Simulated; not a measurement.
Consider this model of liquid or glassy (it is in mid-quench) B₃₆O₅₄. The frame is taken from the quench, at a set temperature of 990 K (mean kinetic temperature of the ramp that ends there 1293 K), run with the CHGNet potential and a short-range wall. O atoms were pushed apart under 1.9 Å during the dynamics, to hinder bonds among them. The volume is set by the preparation, not predicted. It is a model cell: composition and starting density were chosen by hand, and all elements were melted together. The stretch lasted under a few ps.

```
B2O3
1.0
    9.92712     0.00000     0.00000
    0.00000     9.92712     0.00000
    0.00000     0.00000     9.92712
B O
36 54
Direct
  0.53839   0.51541   0.81857
  0.98403   0.64494   0.32372
  0.88695   0.27356   0.85212
  0.69313   0.34130   0.42538
  0.60637   0.83267   0.35482
  0.49704   0.95706   0.84536
  0.90366   0.90955   0.60047
  0.06025   0.82986   0.19328
  0.24055   0.79852   0.59089
  0.08991   0.45457   0.18087
  0.12515   0.80067   0.83826
  0.14330   0.03448   0.07755
  0.53909   0.34134   0.00230
  0.01156   0.71018   0.51550
  0.51069   0.50550   0.18803
  0.11597   0.13680   0.41375
  0.90856   0.34953   0.59061
  0.52125   0.53567   0.41310
  0.57197   0.61663   0.62385
  0.69167   0.83765   0.58431
  0.29889   0.30772   0.52940
  0.99086   0.26037   0.28324
  0.40704   0.73576   0.89224
  0.29994   0.04954   0.25314
  0.70989   0.87303   0.99231
  0.12509   0.42862   0.68488
  0.79014   0.10113   0.02180
  0.42780   0.17427   0.86604
  0.23429   0.73588   0.05702
  0.17956   0.18364   0.88713
  0.65094   0.69914   0.13217
  0.43482   0.91988   0.47780
  0.76821   0.24400   0.22007
  0.07560   0.43588   0.94074
  0.44060   0.15488   0.42918
  0.07383   0.01747   0.74236
  0.91322   0.76981   0.58837
  0.61944   0.93503   0.91927
  0.20978   0.77575   0.72509
  0.96428   0.36622   0.93776
  0.18656   0.03198   0.33734
  0.63633   0.56878   0.16883
  0.48339   0.05425   0.50229
  0.80466   0.96006   0.03079
  0.51001   0.63910   0.87400
  0.43139   0.56144   0.29744
  0.40447   0.85145   0.81698
  0.42373   0.28041   0.47590
  0.36770   0.72672   0.02643
  0.14314   0.44103   0.05744
  0.19457   0.20957   0.49252
  0.14543   0.46382   0.81586
  0.05064   0.90980   0.85008
  0.73848   0.15163   0.12728
  0.96315   0.59673   0.44561
  0.11489   0.32236   0.24707
  0.14330   0.69761   0.93470
  0.96282   0.78900   0.28201
  0.64073   0.80245   0.22086
  0.03100   0.40541   0.57722
  0.61034   0.44343   0.44100
  0.34579   0.87582   0.56649
  0.88552   0.32919   0.21497
  0.04622   0.58000   0.22005
  0.00055   0.01085   0.62481
  0.49543   0.62107   0.50989
  0.82509   0.35331   0.48324
  0.76397   0.93807   0.64490
  0.46845   0.39796   0.11540
  0.40350   0.11726   0.29847
  0.81322   0.15832   0.90526
  0.45096   0.06858   0.77368
  0.29895   0.03533   0.10240
  0.46702   0.85523   0.36219
  0.70621   0.84874   0.44301
  0.95973   0.15895   0.38043
  0.88140   0.28345   0.71442
  0.69054   0.22315   0.33306
  0.19225   0.77439   0.18893
  0.57821   0.49579   0.69076
  0.25781   0.37761   0.64379
  0.10376   0.13209   0.99356
  0.71782   0.73302   0.00383
  0.12436   0.14517   0.76806
  0.30962   0.22398   0.88023
  0.05617   0.94386   0.11636
  0.14180   0.75480   0.48599
  0.64619   0.72628   0.65738
  0.59981   0.43549   0.91971
  0.52193   0.21060   0.95940
```

Level of theory: PBE-D3(BJ), scalar-relativistic without spin-orbit coupling (plane waves to 420 eV, PAW). Sampling: the zone centre alone; Fermi-Dirac width 0.1 eV; no spin polarisation.

Q: What static pressure (without the ions' kinetic part) does the frame have on this sampling and cutoff?

A: 1.07 GPa

Q: Give the forces on the atoms.

A: 
| atom | Fx | Fy | Fz |
|---|---|---|---|
| B1 | 3.02 | 0.56 | 3.49 |
| B2 | 0.58 | 1.67 | -3.58 |
| B3 | -0.56 | -0.42 | 0.37 |
| B4 | 4.12 | -2.29 | -0.66 |
| B5 | -1.16 | -0.35 | -4.22 |
| B6 | 1.08 | -1.98 | -0.18 |
| B7 | -2.44 | 0.96 | 3.38 |
| B8 | 1.68 | 0.66 | 0.60 |
| B9 | -3.36 | -0.69 | 0.01 |
| B10 | 0.65 | -1.87 | 1.24 |
| B11 | 2.15 | -3.01 | -0.47 |
| B12 | 4.38 | 0.31 | -0.07 |
| B13 | -1.36 | 1.41 | -0.29 |
| B14 | 0.91 | -0.24 | -0.37 |
| B15 | -0.53 | 1.24 | 0.61 |
| B16 | 0.02 | -1.61 | -1.72 |
| B17 | -1.15 | -0.77 | 1.44 |
| B18 | -4.07 | 1.10 | -3.23 |
| B19 | 0.26 | 0.18 | -0.68 |
| B20 | 1.13 | -0.64 | -0.06 |
| B21 | -2.58 | -2.06 | 1.48 |
| B22 | -0.73 | 1.60 | 0.06 |
| B23 | 3.28 | -0.65 | 0.85 |
| B24 | -1.25 | 0.67 | -2.79 |
| B25 | 1.94 | -1.06 | 0.00 |
| B26 | 2.36 | -2.75 | -1.86 |
| B27 | 0.93 | -4.47 | -2.12 |
| B28 | 2.93 | -2.12 | -0.16 |
| B29 | -1.36 | 0.04 | 0.32 |
| B30 | 0.77 | -2.17 | 0.52 |
| B31 | 2.70 | 1.16 | -1.59 |
| B32 | -0.17 | 2.51 | -0.63 |
| B33 | 0.73 | -0.24 | 1.07 |
| B34 | 2.03 | 0.46 | -2.33 |
| B35 | -0.77 | -1.37 | -3.07 |
| B36 | -2.11 | 0.49 | 1.67 |
| O37 | 1.32 | 1.68 | 0.31 |
| O38 | -6.35 | 2.22 | -3.76 |
| O39 | -1.94 | -0.59 | -1.22 |
| O40 | -4.38 | -2.86 | -1.37 |
| O41 | -1.52 | 0.44 | -0.02 |
| O42 | -0.99 | -1.52 | -0.33 |
| O43 | 0.75 | -2.89 | 2.11 |
| O44 | 1.68 | 0.35 | 0.88 |
| O45 | -2.86 | 0.06 | -1.82 |
| O46 | 3.01 | -2.49 | 0.04 |
| O47 | 1.57 | 0.26 | 1.97 |
| O48 | -1.08 | 2.30 | 1.37 |
| O49 | -1.49 | 0.35 | 0.14 |
| O50 | 0.91 | 1.64 | -1.13 |
| O51 | 0.34 | 1.14 | 0.36 |
| O52 | -1.94 | 0.25 | 0.70 |
| O53 | 0.29 | 3.17 | -2.45 |
| O54 | -1.51 | 2.49 | 3.02 |
| O55 | -0.04 | 1.00 | 0.54 |
| O56 | -1.80 | 0.83 | 1.44 |
| O57 | 0.79 | 2.57 | 2.44 |
| O58 | 0.19 | -1.94 | 0.35 |
| O59 | -0.12 | 0.12 | 0.75 |
| O60 | 2.08 | 1.50 | 2.66 |
| O61 | 1.75 | -1.60 | -0.91 |
| O62 | 0.00 | -0.15 | 0.08 |
| O63 | -1.46 | -1.99 | 0.41 |
| O64 | -0.58 | -2.59 | -0.13 |
| O65 | -0.20 | -1.91 | -0.67 |
| O66 | -0.87 | 2.30 | 1.89 |
| O67 | -2.29 | 0.16 | 0.64 |
| O68 | 2.50 | 0.14 | -0.53 |
| O69 | 0.96 | -1.19 | -0.21 |
| O70 | 1.62 | 1.70 | 0.53 |
| O71 | 2.64 | 3.90 | -3.05 |
| O72 | 0.94 | 0.83 | 2.09 |
| O73 | -3.88 | -0.66 | 3.02 |
| O74 | 1.52 | -0.28 | 1.15 |
| O75 | -1.34 | -0.75 | 1.25 |
| O76 | 5.58 | 0.67 | -1.20 |
| O77 | -0.72 | 0.49 | 0.05 |
| O78 | -1.17 | 3.69 | 1.89 |
| O79 | 0.07 | -1.27 | -2.90 |
| O80 | -0.58 | 0.15 | -0.06 |
| O81 | 0.94 | 1.29 | -1.98 |
| O82 | 0.25 | 1.93 | -0.46 |
| O83 | -1.39 | -0.15 | 2.81 |
| O84 | -0.62 | -1.71 | -1.54 |
| O85 | -4.14 | 2.39 | 0.94 |
| O86 | -2.14 | -0.49 | 0.88 |
| O87 | 1.20 | 0.12 | 2.74 |
| O88 | 0.18 | 1.37 | -0.42 |
| O89 | -0.66 | -1.66 | -0.71 |
| O90 | 0.91 | 0.95 | 0.40 |
(forces in eV/Å)
